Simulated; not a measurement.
C: element substitutions

Consider C in the diamond structure (space group Fd-3m, No. 227; a = 3.554 Å).

Each row replaces one element on all its sites; cell and atoms are relaxed.

Levels (PAW): PBEsol (420 eV, no spin-orbit coupling); r2SCAN (500 eV, scalar-relativistic without spin-orbit coupling).

Pressures by level, all at the geometries relaxed with PBEsol:

| case | PBEsol | r2SCAN |
|---|---|---|
| base | 0.0 GPa | 2.5 GPa |
| C → I | 0.0 GPa | 0.9 GPa |
| C → Sn | 0.0 GPa | 0.5 GPa |
| C → H | 0.0 GPa | 0.0 GPa |

Single points use the geometry relaxed with PBEsol. Their cutoffs differ, which shifts pressures a little. Stability against distortions was not tested. As relaxed here, I and H are hypothetical phases, not in the database extracts checked.
